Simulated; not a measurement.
This concerns the energy of one form of MgScSeN over another. The value is E(A) − E(B), in meV per atom.

A: MgScSeN (P3m1), 4 atoms in the cell; this is a structure built by hand that this text hasn't matched to a measured one, k-point mesh 12×12×6 on the run's own vectors.
```
CELL_PARAMETERS angstrom
      3.72142     0.00000     0.00000
     -1.86071     3.22285     0.00000
      0.00000     0.00000     6.40014
ATOMIC_POSITIONS crystal
  Mg 0.33333 0.66667 0.06053
  N  0.33333 0.66667 0.38274
  Sc 0.66667 0.33333 0.45120
  Se 0.66667 0.33333 0.86554
```

B: MgScSeN (P3m1), 4 atoms in the cell; this is a structure built by hand that this text hasn't matched to a measured one, k-point mesh 12×12×6 on the run's own vectors.
```yaml
crystal:
  lattice:
    - [3.79108, 0.00000, 0.00000]
    - [-1.89554, 3.28317, 0.00000]
    - [0.00000, 0.00000, 6.57709]
  atoms:
    - { symbol: Mg, position: [0.33333, 0.66667, 0.94734] }
    - { symbol: Se, position: [0.33333, 0.66667, 0.36777] }
    - { symbol: Sc, position: [0.66667, 0.33333, 0.57625] }
    - { symbol: N, position: [0.66667, 0.33333, 0.86863] }
```

Computed with an electronic-structure code (plane waves, PAW), the program's default PAW set, cutoff 420 eV, 500 eV for r2SCAN. The structures are at rest with PBE; other levels are single points on them. HSE06 runs on coarser k-point meshes, mended by the PBE difference between the two meshes. Neutral cells; Fermi-Dirac smearing of at most 0.05 eV in the solids, energies taken to zero width. The lattices are those relaxed with PBE, so at other levels the solids can be strained, which adds to the spread. A dispersion term (D3(BJ), or D4 for r2SCAN) was computed beside these levels and is taken off wherever the name lacks it. Static lattices, no vibrational contributions. No phonons were computed, so the higher form may be unstable once its symmetry is let go.

Give the value at the level HSE06.

-217 meV/atom for A less B, so MgScSeN (P3m1) (A) lies lower.

How does the value move with the functional?


| Method | value (meV/atom) | less HSE06 |
|---|---|---|
| PBE | -183 | 34 |
| r2SCAN | -213 | 4 |

The levels span 34 meV/atom, from HSE06 (-217) to PBE (-183).

The program is a quantum-chemistry and plane-wave code.
